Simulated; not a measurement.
Starting structure for a Zn vacancy (middle of the slab) in a 2x2 cell of the 1x1 (10-10) surface of wurtzite ZnO (cut with top plane O + Zn).

Host crystal: wurtzite ZnO, with a band gap (PBE, scalar-relativistic without spin-orbit coupling).

```yaml
crystal:
  lattice:
    - [6.55898, 0.00000, 0.00000]
    - [0.00000, 10.58758, 0.00000]
    - [0.00000, 0.00000, 28.50000]
  atoms:
    - { symbol: O, position: [0.25000, 0.18872, 0.33452] }
    - { symbol: O, position: [0.25000, 0.68872, 0.33452] }
    - { symbol: O, position: [0.75000, 0.18872, 0.33452] }
    - { symbol: O, position: [0.75000, 0.68872, 0.33452] }
    - { symbol: Zn, position: [0.25000, 0.51563, 0.34633] }
    - { symbol: Zn, position: [0.25000, 0.01563, 0.34633] }
    - { symbol: Zn, position: [0.75000, 0.51563, 0.34633] }
    - { symbol: Zn, position: [0.75000, 0.01563, 0.34633] }
    - { symbol: O, position: [0.00000, 0.43608, 0.36753] }
    - { symbol: O, position: [0.00000, 0.93608, 0.36753] }
    - { symbol: O, position: [0.50000, 0.43608, 0.36753] }
    - { symbol: O, position: [0.50000, 0.93608, 0.36753] }
    - { symbol: Zn, position: [0.00000, 0.24739, 0.36289] }
    - { symbol: Zn, position: [0.00000, 0.74739, 0.36289] }
    - { symbol: Zn, position: [0.50000, 0.24739, 0.36289] }
    - { symbol: Zn, position: [0.50000, 0.74739, 0.36289] }
    - { symbol: O, position: [0.00000, 0.18588, 0.43285] }
    - { symbol: O, position: [0.00000, 0.68588, 0.43285] }
    - { symbol: O, position: [0.50000, 0.18588, 0.43285] }
    - { symbol: O, position: [0.50000, 0.68588, 0.43285] }
    - { symbol: Zn, position: [0.00000, 0.49800, 0.43628] }
    - { symbol: Zn, position: [0.00000, 0.99800, 0.43628] }
    - { symbol: Zn, position: [0.50000, 0.49800, 0.43628] }
    - { symbol: Zn, position: [0.50000, 0.99800, 0.43628] }
    - { symbol: O, position: [0.25000, 0.43507, 0.46746] }
    - { symbol: O, position: [0.25000, 0.93507, 0.46746] }
    - { symbol: O, position: [0.75000, 0.43507, 0.46746] }
    - { symbol: O, position: [0.75000, 0.93507, 0.46746] }
    - { symbol: Zn, position: [0.25000, 0.74524, 0.46515] }
    - { symbol: Zn, position: [0.75000, 0.24524, 0.46515] }
    - { symbol: Zn, position: [0.75000, 0.74524, 0.46515] }
    - { symbol: O, position: [0.25000, 0.18507, 0.53254] }
    - { symbol: O, position: [0.25000, 0.68507, 0.53254] }
    - { symbol: O, position: [0.75000, 0.18507, 0.53254] }
    - { symbol: O, position: [0.75000, 0.68507, 0.53254] }
    - { symbol: Zn, position: [0.25000, 0.49524, 0.53485] }
    - { symbol: Zn, position: [0.25000, 0.99524, 0.53485] }
    - { symbol: Zn, position: [0.75000, 0.49524, 0.53485] }
    - { symbol: Zn, position: [0.75000, 0.99524, 0.53485] }
    - { symbol: O, position: [0.00000, 0.43588, 0.56715] }
    - { symbol: O, position: [0.00000, 0.93588, 0.56715] }
    - { symbol: O, position: [0.50000, 0.43588, 0.56715] }
    - { symbol: O, position: [0.50000, 0.93588, 0.56715] }
    - { symbol: Zn, position: [0.00000, 0.24800, 0.56372] }
    - { symbol: Zn, position: [0.00000, 0.74800, 0.56372] }
    - { symbol: Zn, position: [0.50000, 0.24800, 0.56372] }
    - { symbol: Zn, position: [0.50000, 0.74800, 0.56372] }
    - { symbol: O, position: [0.00000, 0.18608, 0.63247] }
    - { symbol: O, position: [0.00000, 0.68608, 0.63247] }
    - { symbol: O, position: [0.50000, 0.18608, 0.63247] }
    - { symbol: O, position: [0.50000, 0.68608, 0.63247] }
    - { symbol: Zn, position: [0.00000, 0.49739, 0.63711] }
    - { symbol: Zn, position: [0.00000, 0.99739, 0.63711] }
    - { symbol: Zn, position: [0.50000, 0.49739, 0.63711] }
    - { symbol: Zn, position: [0.50000, 0.99739, 0.63711] }
    - { symbol: O, position: [0.25000, 0.43872, 0.66548] }
    - { symbol: O, position: [0.25000, 0.93872, 0.66548] }
    - { symbol: O, position: [0.75000, 0.43872, 0.66548] }
    - { symbol: O, position: [0.75000, 0.93872, 0.66548] }
    - { symbol: Zn, position: [0.25000, 0.26563, 0.65367] }
    - { symbol: Zn, position: [0.25000, 0.76563, 0.65367] }
    - { symbol: Zn, position: [0.75000, 0.26563, 0.65367] }
    - { symbol: Zn, position: [0.75000, 0.76563, 0.65367] }
```

Method: PBE (plane waves to 420 eV, PAW).

Model: 63-atom slab, 9.4 Å thick at the start (thin: gaps and levels are the slab's own), 3x2x1 mesh, Fermi-Dirac 0.01 eV, dipole correction, 12 atoms held, the rest relaxed; held to the start's symmetry, so lower structures may exist; spin-polarised from one start with parallel moments (other orders not tried), no spin-orbit, no U. Held atoms (counted from 1): 1, 2, 3, 4, 5, 6, 7, 8, 13, 14, 15, 16.

Q: Which atoms move most when this structure relaxes, how far, and what energy is gained?

A: the energy falls by 0.61 eV. The run ends with a moment of 1.0 μB a cell, a value that depends on the mesh. Moves over a fifth of the largest (Å, atoms counted from 1):

```
atom     Δx     Δy     Δz
----  -----  -----  -----
O17   -0.18  -0.05  -0.13
O19    0.18  -0.05  -0.13
O32    0.00  -0.08   0.22
O25    0.00   0.20   0.00
Zn29   0.00  -0.05  -0.01
Zn36   0.00  -0.03  -0.04
```

Path of the relaxation:

```
step  E − E_final (eV)
----  ----------------
1                0.608
2                0.254
3                0.247
4                0.020
6                0.001
7                0.000
```
